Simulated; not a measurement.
Terminations of the (111) surface of fcc Ni, ferromagnetic, measured from the surface 'clean 1x1'. Atoms come from or go to: Au: fcc Au, Bi: rhombohedral Bi, Cu: fcc Cu, Ga: alpha gallium, Ge: germanium, Mn: fcc-type Mn, layered antiferromagnet, Ni: fcc Ni, ferromagnetic, Os: hcp Os, Ru: hcp Ru. ΔE is the energy of forming the row's surface from that one (negative: more stable at these reservoirs); the vacuum level's shift is aligned on the shared bottom. No zero-point or thermal terms. These are constructed structures in small cells; real faces may alloy, dewet or reconstruct in larger ones, and not all known structures of the face are among them. Slabs of about 10 Å with all that they carry, Fermi-Dirac smearing of 0.1 eV. Bottom of the slabs: a bare face, its two planes held. Relaxed from the named starts with such symmetry as they have, on meshes of like density; energies extrapolated to zero smearing; no spin-orbit coupling, no U. Spin-polarised runs, if any, are marked in brackets, and their order is one that fits the cell; the others ran without spin. Where a second, spin-polarised start was run, the lower counts. A dash marks a value that is undefined for that row (no clear gap, or no work function of a gapped slab) or was not read reliably on its mesh.

All values below come from PBE (plane waves to 420 eV, PAW).

```
surface                                                                                                      atoms added per 1x1  ΔE per 1x1 (eV)  shift of the vacuum level (eV)  work function (eV)
----------------------------------------------------------------------------------------------------------  --------------------  ---------------  ------------------------------  ------------------
a pseudomorphic layer of Ga in the other hollow [spin, 3.5 μB a cell]                                                      +1 Ga            -0.28                           -1.09                3.97
a layer of Ge in place of the second plane [spin, 2.3 μB a cell]                                                    +1 Ge, -1 Ni             0.79                            0.09                5.16
p(2x2) layer of Bi, one a cell, on the site that continues the host's stacking [spin, 14.3 μB a cell]                   +0.25 Bi            -0.29                           -1.15                3.92
(√3x√3)R30° layer of Bi, one a cell, on the site that continues the host's stacking [spin, 10.5 μB a cell]             +0.333 Bi              ___                           -1.17                3.89
a pseudomorphic layer of Ru in the host's stacking [spin, 3.5 μB a cell]                                                   +1 Ru             0.67                            0.23                5.30
a pseudomorphic layer of Cu in the other hollow [spin, 3.8 μB a cell]                                                      +1 Cu              ___                           -0.14                4.92
a layer of Os in place of the second plane [spin, 2.0 μB a cell]                                                    -1 Ni, +1 Os             0.94                            0.06                5.12
a layer of Mn in place of the third plane [spin, 3.5 μB a cell]                                                     +1 Mn, -1 Ni              ___                            0.05                5.10
a layer of Ga in place of the second plane [spin, 2.4 μB a cell]                                                    +1 Ga, -1 Ni              ___                            0.00                5.07
a pseudomorphic layer of Au in the host's stacking [spin, 3.9 μB a cell]                                                   +1 Au             0.68                           -0.05                5.01
a layer of Ge in place of the third plane [spin, 2.4 μB a cell]                                                     +1 Ge, -1 Ni              ___                            0.11                5.18
(√3x√3)R30° surface alloy, Ge on one Ni site of the top plane [spin, 9.4 μB a cell]                         +0.333 Ge, -0.333 Ni            -0.57                           -0.25                4.81
```

Question: What belongs in the gaps?

Answer: 
- (√3x√3)R30° layer of Bi, one a cell, on the site that continues the host's stacking [spin, 10.5 μB a cell], ΔE per 1x1 (eV): -0.38
- a pseudomorphic layer of Cu in the other hollow [spin, 3.8 μB a cell], ΔE per 1x1 (eV): -0.14
- a layer of Mn in place of the third plane [spin, 3.5 μB a cell], ΔE per 1x1 (eV): 0.17
- a layer of Ga in place of the second plane [spin, 2.4 μB a cell], ΔE per 1x1 (eV): 0.08
- a layer of Ge in place of the third plane [spin, 2.4 μB a cell], ΔE per 1x1 (eV): 0.84
